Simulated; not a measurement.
The starting structures come from a database of crystals and need not be the phases stable at ambient conditions.

Consider the following.

```yaml
crystal:
  lattice:
    - [3.99664, 0.00000, 0.00000]
    - [0.00000, 6.58677, 0.00000]
    - [1.99832, 0.00000, 3.46119]
  atoms:
    - { symbol: Be, position: [0.66667, 0.49957, 0.66667] }
    - { symbol: Be, position: [0.33333, 0.99957, 0.33333] }
    - { symbol: Te, position: [0.66667, 0.12543, 0.66667] }
    - { symbol: Te, position: [0.33333, 0.62543, 0.33333] }
```

Space group of this cell: P6_3mc, wurtzite. The cell is taken as given.

The current runs along the normal of the first two printed vectors, which is the (100) plane of the usual hexagonal cell (its c axis is the second printed vector). All runs by the program, plane waves and PAW, without spin-orbit coupling; the base is r2SCAN. Gaps are between band edges on the k-mesh, 10×6×10 for the base and 8×6×8 for all lengths scaled by 1.02, so small differences between those two may partly come from the mesh. κ is the slowest decay at the energy nearest mid-gap on a grid with steps of 0.12 to 0.14 eV, so differences of a few thousandths of 1/Å may come from that grid.

```
run                                                      mean pressure (GPa)  gap (eV)  mid-gap κ (1/Å)
-------------------------------------------------------  -------------------  --------  ---------------
base                                                                    -0.4      2.58            0.200
all lengths scaled by 0.98                                               3.6         ?                ?
all lengths scaled by 1.02                                              -3.4      2.68            0.197
lda in place of r2scan                                                  -3.5      2.20            0.179
lengths across the current scaled by 0.98, ions clamped                  2.2      2.36            0.197
lengths across the current scaled by 1.02, ions clamped                 -2.5      2.51            0.192
lengths along the current scaled by 0.97, ions clamped                   1.6      2.30            0.192
lengths along the current scaled by 1.03, ions clamped                  -1.9         ?            0.192
pbesol in place of r2scan                                               -2.0         ?                ?
```

Q: What belongs in the gaps?

A: 
- all lengths scaled by 0.98, gap (eV): 2.47
- all lengths scaled by 0.98, mid-gap κ (1/Å): 0.203
- lengths along the current scaled by 1.03, ions clamped, gap (eV): 2.42
- pbesol in place of r2scan, gap (eV): 2.17
- pbesol in place of r2scan, mid-gap κ (1/Å): 0.181
